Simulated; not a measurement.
## HfO2, thickness series

The reference is HfO2 in the fluorite structure (space group Fm-3m, No. 225; a = 5.0981 Å). Axes: x, y, z lie along the cube axes.

Free-standing slabs (3 atom(s) a layer) normal to [111] with 15 Å of vacuum; in-plane cell held at bulk.

Levels (PAW, earlier PAW set): PBE (420 eV, scalar-relativistic without spin-orbit coupling); r2SCAN (500 eV, without spin-orbit coupling).

The base cell above is that of PBE; each level relaxes its own structures.

```csv
case,"band gap, PBE","band gap, r2SCAN"
1 layer,3.55 eV,4.11 eV
2 layers,4.38 eV,4.98 eV
3 layers,4.12 eV,4.69 eV
4 layers,4.02 eV,?
5 layers,3.94 eV,?
6 layers,3.89 eV,?
```

Complete the table.


- 4 layers, band gap, r2SCAN: 4.58 eV
- 5 layers, band gap, r2SCAN: 4.50 eV
- 6 layers, band gap, r2SCAN: 4.45 eV

PBE lies below r2SCAN in every row, by 0.56 eV to 0.60 eV. They put the cases in the same order.

With Hf present, leaving out spin-orbit coupling can change the band edges. Stability against distortions was not tested. This is not the structure that HfO2 has at room temperature and ambient pressure.
